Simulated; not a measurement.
**Rh with two functionals, biaxial strain +3.58 %, plane normal [110], relaxed out of plane**

The parent structure is Rh in the fcc (Cu type) structure (space group Fm-3m, No. 225; a = 3.832 Å; relaxed with 0.1 eV smearing). Axes: x, y, z lie along the cube axes.

(Cell as relaxed with PBE.)

Levels (PAW, earlier PAW set): PBE (420 eV, without spin-orbit coupling); r2SCAN (500 eV, scalar-relativistic without spin-orbit coupling).

Each level relaxes its own structure.

```json
[
 {"base": "volume per atom", "PBE": "14.07 Å³", "r2SCAN": "13.74 Å³"},
 {"base": "lattice parameter a", "PBE": "3.832 Å", "r2SCAN": "3.802 Å"},
 {"base": "band gap", "PBE": "zero", "r2SCAN": "zero"}
]
```

It is then changed as follows: biaxial strain +3.58 %, plane normal [110], relaxed out of plane (Cartesian); in-plane vectors clamped, the third vector and the atoms free.

```json
[
 {"quantity": "out-of-plane strain", "PBE": "-1.82 %", "r2SCAN": "___"},
 {"quantity": "energy relative to the base (free energy F)", "PBE": "+54 meV/atom", "r2SCAN": "___"},
 {"quantity": "shortest interatomic distance", "PBE": "2.660 Å", "r2SCAN": "___"}
]
```

Q: Predict the r2SCAN column.

A: 
- out-of-plane strain, r2SCAN: -1.89 %
- energy relative to the base (free energy F), r2SCAN: +58 meV/atom
- shortest interatomic distance, r2SCAN: 2.637 Å

PBE's out-of-plane strain lies 0.07 % above r2SCAN's; PBE's energy relative to the base lies 3.3 meV/atom below r2SCAN's; PBE's shortest interatomic distance lies 0.023 Å above r2SCAN's (0.9 %). Neither level is exact; r2SCAN is the comparison here, not a measurement.

A biaxial case was relaxed in a doubled cell and then solved in the primitive one. Whether these cells are dynamically stable was not tested. All final runs are without spin polarisation. Rh lies near a magnetic instability that expansion can trigger; it was not tested.
